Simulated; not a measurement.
Consider a periodic stack without vacuum, fcc Pd (1 1 0) on silicon (1 1 0) (film strained to the substrate, faces as cut): substrate slab Si16, film Pd16, surface cells [[0, -1], [1, -1]] and [[1, 0], [1, 2]], film strained by -1.9 and -1.9 %, faces Si/Si and Pd/Pd as cut (like faces can put a slab off its formula). Its start:

```
CELL_PARAMETERS angstrom
      3.86787     0.00000     0.01452
      3.86787     5.47000     0.03934
      2.68179     2.86059    26.77676
ATOMIC_POSITIONS crystal
  Si 0.13489 0.44390 0.09864
  Si 0.39617 0.71623 0.09754
  Si 0.17817 0.11138 0.05516
  Si 0.62841 0.32390 0.98849
  Si 0.14885 0.36786 0.24515
  Si 0.40001 0.61639 0.24569
  Si 0.15712 0.90551 0.17321
  Si 0.40292 0.15988 0.17266
  Si 0.12769 0.29228 0.38858
  Si 0.37734 0.54061 0.39129
  Si 0.14058 0.82801 0.31802
  Si 0.39125 0.07804 0.31711
  Si 0.07121 0.24075 0.52429
  Si 0.27092 0.51665 0.54805
  Si 0.11035 0.74963 0.46650
  Si 0.36663 0.99936 0.45899
  Pd 0.59033 0.12005 0.64651
  Pd 0.07359 0.63933 0.64242
  Pd 0.84335 0.40145 0.60058
  Pd 0.35315 0.89822 0.58273
  Pd 0.06922 0.56372 0.75442
  Pd 0.57680 0.05573 0.75512
  Pd 0.32897 0.84292 0.69947
  Pd 0.82725 0.34270 0.70268
  Pd 0.57430 0.98240 0.86392
  Pd 0.05751 0.49887 0.86353
  Pd 0.81697 0.27928 0.80608
  Pd 0.31814 0.77545 0.81070
  Pd 0.87684 0.55747 0.01361
  Pd 0.43969 0.04376 0.97421
  Pd 0.29897 0.70249 0.93264
  Pd 0.81143 0.21612 0.90791
```

The start was prepared with a machine-learned potential, and the result is one local minimum, with the in-plane cell held and forces under 0.04 eV/Å; the film can end far from its bulk form.

All values below come from PBE (plane waves to 420 eV, PAW). Spin–orbit coupling is left out; the runs are not spin-polarised; PBE gaps are too small against experiment. Its k-point mesh 10×6×1, Fermi–Dirac width 0.05 eV.

Question: Predict the relaxed interface.

Answer: 
- period = 26.02 Å
- gaps between the outermost planes at the two interfaces = 0.72 and -1.71 Å (negative: Pd and Si atoms overlap in height, so that interface is intermixed)
- Pd–Si contacts across the interfaces within 1.22 times the sum of covalent radii = 23, mean 2.47 Å
